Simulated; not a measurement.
The reference is ZnInGaO$_{4}$ (space group R3m, No. 160; a = 3.356 Å, c = 26.114 Å (hexagonal axes)).

(Cell as relaxed with PBE.)

Levels (PAW, earlier PAW set): PBE (420 eV, no SOC); PBEsol (420 eV, no SOC).

Each level relaxes its own structure.

```tsv
base	PBE	PBEsol
volume per atom	12.13 Å³	11.67 Å³
lattice parameter a	3.356 Å	3.315 Å
band gap	1.11 eV	1.17 eV
```

Now apply this change: full substitution Zn → Hg; the structure is relaxed again.

```
quantity                 PBE   PBEsol
-------------------  -------  -------
lattice parameter a  3.413 Å  3.364 Å
band gap                zero     zero
c/a ratio              8.238    8.256
```

PBE's lattice parameter a lies 0.0495 Å above PBEsol's (1.5 %); PBE's c/a ratio lies 0.0188 below PBEsol's; the two agree on the band gap. Neither level is exact; PBEsol is the comparison here, not a measurement.

With Hg present, leaving out spin-orbit coupling can change the band edges. Stability against distortions was not tested. As relaxed here, InGaHgO4 is a hypothetical phase, not in the database extracts checked. All final runs are without spin polarisation. The zero or small gap of InGaHgO4 can change with the level of theory.
